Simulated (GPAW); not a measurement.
Worked example: self-consistent single point of ZnGa2Se4 (P1, 7 atoms in the cell) in GPAW.

Computed with PBEsol, GPAW PAW datasets PBEsol (made by gpaw-setup) (plane waves; GPAW).

The change in words: atoms moved at random. Reference geometry:
```yaml
crystal:
  lattice:
    - [-2.73430, 2.73430, 5.38515]
    - [2.73430, -2.73430, 5.38515]
    - [2.73430, 2.73430, -5.38515]
  atoms:
    - { symbol: Zn, position: [0.50000, 0.50000, 0.00000] }
    - { symbol: Ga, position: [0.25000, 0.75000, 0.50000] }
    - { symbol: Ga, position: [0.00000, 0.00000, 0.00000] }
    - { symbol: Se, position: [0.63213, 0.12506, 0.02155] }
    - { symbol: Se, position: [0.87494, 0.89649, 0.50707] }
    - { symbol: Se, position: [0.10351, 0.61058, 0.97845] }
    - { symbol: Se, position: [0.38942, 0.36787, 0.49293] }
```

Reference input (self-consistent single point, DFT PBEsol, plane waves, GPAW PAW datasets PBEsol (made by gpaw-setup)): mode = pw; ecut = 850 eV; xc = PBEsol; kpts = 3 3 3; mesh shift (steps) = 0 0 0; occupations.name = fermi-dirac; occupations.width = 0.05 eV; nbands = -6; convergence.forces = 0.001 eV/Å; convergence.bands = -4; symmetry.symmorphic = false; symmetry.tolerance = 0.0005. This run's input differs from it in these lines:

```diff
@@ -8,9 +8,9 @@
                     [2.734302, 2.734302, -5.385151]],
-              scaled_positions=[[0.500000, 0.500000, 0.000000],
-                                [0.250000, 0.750000, 0.500000],
-                                [0.000000, 0.000000, 0.000000],
-                                [0.632130, 0.125060, 0.021550],
-                                [0.874940, 0.896490, 0.507070],
-                                [0.103510, 0.610580, 0.978450],
-                                [0.389420, 0.367870, 0.492930]],
+              scaled_positions=[[0.504032, 0.501697, 0.001854],
+                                [0.253169, 0.751892, 0.506585],
+                                [-0.003879, 0.003130, 0.001323],
+                                [0.632969, 0.125182, 0.015017],
+                                [0.871722, 0.890930, 0.503610],
+                                [0.104548, 0.610535, 0.977650],
+                                [0.387439, 0.366634, 0.493961]],
               pbc=True)
```

Log, with long lists cut:

```
     iter     time        total  log10-change:
                         energy   eigst   dens  force
iter:   1 --:--:--   -28.210954   +0.40
iter:   2 --:--:--   -28.274551   -0.35  -1.06
iter:   3 --:--:--   -27.895282   -1.09  -1.09
iter:   4 --:--:--   -27.970258   -1.16  -1.28
iter:   5 --:--:--   -27.842585   -1.97  -1.55
iter:   6 --:--:--   -27.885663   -2.01  -2.01
iter:   7 --:--:--   -27.834826   -2.45  -2.16
iter:   8 --:--:--   -27.834570   -2.76  -2.43
iter:   9 --:--:--   -27.833506c  -4.21  -2.79
iter:  10 --:--:--   -27.833306c  -4.55  -2.85
iter:  11 --:--:--   -27.833126c  -4.88  -3.07
iter:  12 --:--:--   -27.833032c  -4.97  -3.21
iter:  13 --:--:--   -27.833022c  -5.58  -3.39
iter:  14 --:--:--   -27.833028c  -5.12  -3.43
iter:  15 --:--:--   -27.833030c  -6.04  -3.81
iter:  16 --:--:--   -27.833022c  -6.90  -3.87
iter:  17 --:--:--   -27.833015c  -6.50  -3.91
iter:  18 --:--:--   -27.833008c  -5.81  -3.96
iter:  19 --:--:--   -27.833008c  -6.68  -4.29c
iter:  20 --:--:--   -27.833008c  -7.59c -4.51c
iter:  21 --:--:--   -27.833008c  -7.42c -4.55c -2.49
iter:  22 --:--:--   -27.833008c  -8.36c -5.12c -3.38c
Converged after 22 iterations.

Dipole moment: (3.074222, -1.810168, -1.677353) |e|*Ang

Energy contributions relative to reference atoms: (reference = -418744.942818)

Kinetic:        +79.886030
Potential:      -70.780699
External:        +0.000000
XC:             -36.905124
Entropy (-ST):   -0.000000
Local:           -0.033214
SIC:             +0.000000
--------------------------
Free energy:    -27.833008
Extrapolated:   -27.833008

Showing only first 2 kpts
 Kpt  Band  Eigenvalues  Occupancy
  0    19      4.28085    2.00000
  0    20      4.30175    2.00000
  0    21      5.96280    0.00000
  0    22      6.87293    0.00000

  1    19      3.44597    2.00000
  1    20      4.06303    2.00000
  1    21      7.26140    0.00000
  1    22      7.32475    0.00000

Fermi level: 5.15143

Gap: 1.661 eV
Transition (v -> c):
   [... lines left out ...]
  1 Ga   -0.26707   -0.31785    0.03517
  2 Ga   -0.45063    0.31889    0.17237
  3 Se    0.88340    0.06159   -0.62321
  4 Se    0.29877   -0.28813    0.49505
  5 Se   -0.28779   -0.02849   -0.30530
  6 Se   -0.22241    0.43459    0.41518

Stress tensor:
    -0.025689     0.000377    -0.000430
     0.000377    -0.024577    -0.003877
    -0.000430    -0.003877    -0.025177
Stress (GPa, Voigt): [-4.1159 -3.9377 -4.0338 -0.6212 -0.0688  0.0603]
```

The run converged in 22 iterations. GPAW prints stress with tension positive. Against the reference run the free energy rises by 9.9 meV/atom, the pressure goes from 3.48 to 4.03 GPa, the largest force goes from 0.561 to 1.083 eV/Å and the gap on the mesh moves little (1.656 to 1.661 eV).

The starting cell comes from a database of computed structures (which also holds hypothetical and non-ambient phases and stackings), without a prior relaxation at this level. Its lattice was rescaled by a random factor within 2.5 % of one. For this run, on top of that: atoms moved at random. With a pressure of about 4 GPa the cell is away from its equilibrium volume at this level. Forces in this geometry exceed 1 eV/Å.

Cost on one core of a shared machine: roughly 5 min.
